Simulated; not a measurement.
## (La,Ce)(W,Ta)N3: CeLa3TaW3N12

A 20-atom cell of (La,Ce)(W,Ta)N3 started in the polar rhombohedral perovskite structure, site fractions La 0.750, Ce 0.250, W 0.750, Ta 0.250, short-range order -0.33 in the first shell of the mixed sites (0 is random, a negative value favours unlike neighbours), space group P1 at the end.

Values marked by level come from PBE (plane waves to 420 eV, PAW); PBE with spin-orbit coupling (plane waves to 420 eV, PAW); HSE06 (plane waves to 420 eV, PAW). Geometries and values that name no level are of the first. Values not marked SOC have no spin–orbit coupling; the runs are not spin-polarised; cerium has no Hubbard term. Its k-point mesh 4×4×3, Fermi–Dirac width 0.01 eV. HSE06 ran on meshes of its own (3×3×2); its edges and gaps are taken over the mesh and over extra points off it, mostly where PBE has its edges.

| Property | Result |
|---|---|
| volume per atom | 13.10 Å³ |
| La–N bonds | 2.879 Å on average, from 2.499 to 3.361 (36) |
| La–W bonds | 3.488 Å on average, from 3.414 to 3.566 (18) |
| N–W bonds | 2.049 Å on average, from 1.872 to 2.266 (18) |
| Ce–N bonds | 2.811 Å on average, from 2.357 to 3.303 (11) |
| check of the structure type | not passed: over a tenth of the atoms count other neighbours than the ideal type within 1.2 times their shortest bond (scaled by covalent radii), so no mixing enthalpy is given |
| PBE gap over the mesh and listed points off it | 0.84 eV |
| HSE06 gap (3×3×2 mesh) | 1.70 eV |
| PBE+SOC gap over the mesh and listed points off it | 0.76 eV |

```
CELL_PARAMETERS angstrom
     -2.86368    -1.61496    -4.66250
     -2.85981     4.92236    -0.02954
      5.69647     3.29629    -4.66702
ATOMIC_POSITIONS crystal
  La 0.43025 0.50163 0.96388
  La 0.92657 0.00327 0.46863
  La 0.42484 0.50343 0.46338
  Ce 0.95464 0.01092 0.97544
  W  0.93076 0.50868 0.72004
  Ta 0.42489 0.00052 0.21025
  W  0.91849 0.50575 0.21867
  W  0.43412 0.00432 0.71008
  N  0.16826 0.27530 0.16014
  N  0.66236 0.76556 0.67032
  N  0.89439 0.44319 0.44642
  N  0.37023 0.93901 0.94280
  N  0.11002 0.77865 0.22466
  N  0.62382 0.26889 0.72913
  N  0.90005 0.57687 0.94656
  N  0.39407 0.05878 0.45268
  N  0.61169 0.70074 0.22066
  N  0.11158 0.22074 0.73263
  N  0.69139 0.21043 0.15310
  N  0.16406 0.72330 0.66378
```
